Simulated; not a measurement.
# Cu with two functionals, x(Al) = 0.667, 3 atoms, Immm

The parent structure is Cu in the fcc (Cu type) structure (space group Fm-3m, No. 225; a = 3.6297 Å).

(Cell as relaxed with PBE.)

Levels (PAW): PBE (420 eV, scalar-relativistic without spin-orbit coupling); r2SCAN (500 eV, no spin-orbit coupling).

Each level relaxes its own structure.

```csv
base,PBE,r2SCAN
volume per atom,11.96 Å³,11.44 Å³
lattice parameter a,3.630 Å,3.577 Å
band gap,zero,zero
```

The change: Al replaces 66.7 % of the Cu, ordered in a cell of 3 atoms (starting symmetry Immm) and fully relaxed.

| quantity | PBE | r2SCAN |
|---|---|---|
| shortest interatomic distance | 2.688 Å | (withheld) |
| mixing energy (to 0.01 eV only: unlike meshes or grids) | -0.07 eV/atom | (withheld) |

### Question
Given the PBE results, estimate those of r2SCAN.

### Answer

- shortest interatomic distance, r2SCAN: 2.661 Å
- mixing energy (to 0.01 eV only: unlike meshes or grids), r2SCAN: -0.06 eV/atom

PBE's shortest interatomic distance lies 0.027 Å above r2SCAN's (1.0 %). Neither level is exact; r2SCAN is the comparison here, not a measurement.

These are small ordered cells, not random alloys; other orderings at the same x differ. Stability against distortions was not tested. All final runs are without spin polarisation.
